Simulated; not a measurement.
Starting structure for a constructed model of the (111)A surface of zinc-blende GaP, Ga-terminated, 2x2 Mg adatom at H3 (bottom of the slab: 3 H on 4 bottom sites).

```xyz
36
Lattice="7.7885 0.0000 0.0000 -3.8942 6.7450 0.0000 0.0000 0.0000 29.5000" Properties=species:S:1:pos:R:3 pbc="T T T"
P      0.0000     0.0000     9.5289
P      3.8942     0.0000     9.5289
P     -1.9471     3.3725     9.5289
P      1.9471     3.3725     9.5289
Ga     1.9471     1.1242    10.3238
Ga     5.8413     1.1242    10.3238
Ga     0.0000     4.4967    10.3238
Ga     3.8942     4.4967    10.3238
P      1.9471     1.1242    12.7085
P      5.8413     1.1242    12.7085
P      0.0000     4.4967    12.7085
P      3.8942     4.4967    12.7085
Ga     0.0000     2.2483    13.5034
Ga     3.8942     2.2483    13.5034
Ga    -1.9471     5.6208    13.5034
Ga     1.9471     5.6208    13.5034
P      0.0000     2.2483    15.8881
P      3.8942     2.2483    15.8881
P     -1.9471     5.6208    15.8881
P      1.9471     5.6208    15.8881
Ga     0.0000     0.0000    16.6830
Ga     3.8942     0.0000    16.6830
Ga    -1.9471     3.3725    16.6830
Ga     1.9471     3.3725    16.6830
P      0.0000     0.0000    19.0677
P      3.8942     0.0000    19.0677
P     -1.9471     3.3725    19.0677
P      1.9471     3.3725    19.0677
Ga     1.9471     1.1242    19.8626
Ga     5.8413     1.1242    19.8626
Ga     0.0000     4.4967    19.8626
Ga     3.8942     4.4967    19.8626
H      0.0000     0.0000     8.0889
H      3.8942     0.0000     8.0889
H     -1.9471     3.3725     8.0889
Mg     0.0000     2.2483    21.4111
```

Method: PBE (plane waves to 420 eV, PAW).

Set-up: 36 atoms, 13.3 Å thick at the start with caps and adatoms (thin: gaps and levels are the slab's own); mesh 3x3x1; 0.025 eV smearing; dipole correction on; 8 atoms held, the rest relaxed; start symmetry kept, larger cells not searched; spin-polarised, no spin-orbit, no U. Held atoms (counted from 1): 9, 10, 11, 12, 13, 14, 15, 16.

Question: Which atoms move most when this structure relaxes, how far, and what energy is gained?

Answer: the energy falls by 1.21 eV. The run ends with a moment of 0.8 μB a cell, a value that depends on the mesh. It is one candidate, not shown to be the stable structure of the face. Moves over a fifth of the largest (Å, atoms counted from 1):

```json
[
 {"atom": "Ga32", "Δx": "0.03", "Δy": "0.02", "Δz": "-0.59"},
 {"atom": "Ga30", "Δx": "-0.10", "Δy": "-0.06", "Δz": "0.44"},
 {"atom": "P4", "Δx": "0.00", "Δy": "0.00", "Δz": "-0.29"},
 {"atom": "Mg36", "Δx": "-0.05", "Δy": "-0.03", "Δz": "0.26"},
 {"atom": "P26", "Δx": "-0.03", "Δy": "-0.02", "Δz": "0.17"},
 {"atom": "Ga5", "Δx": "0.00", "Δy": "0.16", "Δz": "0.00"},
 {"atom": "Ga7", "Δx": "0.14", "Δy": "-0.08", "Δz": "0.00"},
 {"atom": "Ga8", "Δx": "-0.14", "Δy": "-0.08", "Δz": "-0.01"},
 {"atom": "H33", "Δx": "-0.02", "Δy": "0.01", "Δz": "0.15"},
 {"atom": "H34", "Δx": "0.03", "Δy": "0.02", "Δz": "0.16"},
 {"atom": "H35", "Δx": "0.00", "Δy": "-0.03", "Δz": "0.15"},
 {"atom": "P1", "Δx": "0.02", "Δy": "-0.01", "Δz": "0.14"},
 {"atom": "P2", "Δx": "-0.02", "Δy": "-0.01", "Δz": "0.14"},
 {"atom": "P3", "Δx": "0.00", "Δy": "0.02", "Δz": "0.14"}
]
```

Path of the relaxation:

| step | E − E_final (eV) |
|---|---|
| 1 | 1.211 |
| 2 | 0.610 |
| 4 | 0.088 |
| 5 | 0.050 |
| 8 | 0.017 |
| 9 | 0.008 |
| 12 | 0.000 |
| 13 | 0.000 |
